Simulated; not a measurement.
# ZnInGaO4: tensor shear ε_xy = −0.50 %

Start from ZnInGaO4 (space group R3m, No. 160).

```yaml
crystal:
  lattice:
    - [1.67799, 0.96879, 8.70467]
    - [-1.67799, 0.96879, 8.70467]
    - [0.00000, -1.93758, 8.70467]
  atoms:
    - { symbol: In, position: [0.99692, 0.99692, 0.99692] }
    - { symbol: Ga, position: [0.21295, 0.21295, 0.21295] }
    - { symbol: Zn, position: [0.78119, 0.78119, 0.78119] }
    - { symbol: O, position: [0.13648, 0.13648, 0.13648] }
    - { symbol: O, position: [0.87897, 0.87897, 0.87897] }
    - { symbol: O, position: [0.28877, 0.28877, 0.28877] }
    - { symbol: O, position: [0.70472, 0.70472, 0.70472] }
```

Cartesian axes are those of the cell as printed.

Now apply this change: a pure shear with ε_xy = ε_yx = -0.0050, atoms relaxed at fixed cell.

The values are results of Kohn–Sham DFT with the PBE functional, run with PAW and 420 eV plane waves, no spin-orbit coupling, earlier PAW set, not measurements. Settings: 11×11×11 k-points, 0.05 eV Fermi–Dirac smearing.

```csv
quantity,base,changed,shift
volume per atom,12.13 Å³,12.13 Å³,0.00 Å³
space group,R3m (No. 160),P1 (No. 1),–
shortest interatomic distance,193.8 pm,193.5 pm,-0.22 pm
energy relative to the base (free energy F),0 meV/atom,+0.2 meV/atom,+0.2 meV/atom
"pressure (mean of the normal stresses, compression positive)",0.00 GPa,0.00 GPa,0.00 GPa
band gap,1.11 eV,1.10 eV,-0.01 eV
gap character,direct at Γ,direct at Γ,–
electron mass,"0.17 mₑ along c, 0.19 mₑ across (at Γ)","0.17 mₑ along z, 0.19 mₑ across (at Γ)",–
"valence-band top at Γ (three highest levels, from the VBM)","0.00, 0.00, -0.48 eV","0.00, -0.03, -0.50 eV",–
"stress (xx, yy, zz, yz, xz, xy; compression positive)",–,"(0.00, 0.02, -0.01, 0.00, -0.09, 0.55) GPa",–
```

Cost of the whole job for the changed cell (relaxation, final SCF and bands): around 23 core-minutes (rough).

The cells carry an imposed strain or load. Masses are band curvatures over ±0.01 Å⁻¹ around the edge. No phonon test of stability was made. Labels are those of the standard path for the cell's own space group.
